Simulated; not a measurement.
SnS2 with two functionals, tensor shear ε_xy = +3.91 %

The reference is SnS$_{2}$ in the CdI2 type structure (space group P-3m1, No. 164; a = 3.669 Å, c = 5.806 Å; layered, stacked along the Cartesian z axis). Axes: x lies along a and z along c of the hexagonal cell.

(Cell as relaxed with PBE-D3(BJ).)

Levels (PAW): PBE-D3(BJ) (420 eV, without spin-orbit coupling); r2SCAN+rVV10 (500 eV, no spin-orbit coupling).

Each level relaxes its own structure.

```json
[
 {"base": "volume per atom", "PBE-D3(BJ)": "22.57 Å³", "r2SCAN+rVV10": "23.07 Å³"},
 {"base": "lattice parameter a", "PBE-D3(BJ)": "3.669 Å", "r2SCAN+rVV10": "3.661 Å"},
 {"base": "band gap", "PBE-D3(BJ)": "1.27 eV", "r2SCAN+rVV10": "1.76 eV"}
]
```

Perturbation: tensor shear ε_xy = +3.91 % (engineering shear γ = 0.0782); the atoms relax in the strained cell.

```tsv
quantity	PBE-D3(BJ)	r2SCAN+rVV10
energy relative to the base (free energy F)	+20 meV/atom	+22 meV/atom
shortest interatomic distance	2.533 Å	2.519 Å
band gap	0.97 eV	1.36 eV
stress (xx, yy, zz, yz, xz, xy; compression positive)	(0.09, 0.76, -0.03, -0.01, 0.11, -3.65) GPa	(0.13, 0.84, -0.02, -0.02, 0.07, -3.90) GPa
shift of the gap caused by the change	-0.30 eV	-0.40 eV
```

PBE-D3(BJ)'s energy relative to the base lies 1.8 meV/atom below r2SCAN+rVV10's; PBE-D3(BJ)'s shortest interatomic distance lies 0.0145 Å above r2SCAN+rVV10's (0.6 %); PBE-D3(BJ)'s band gap lies 0.39 eV below r2SCAN+rVV10's; PBE-D3(BJ)'s shift of the gap caused by the change lies 0.10 eV above r2SCAN+rVV10's. Neither level is exact; r2SCAN+rVV10 is the comparison here, not a measurement.

Stability against distortions was not tested.
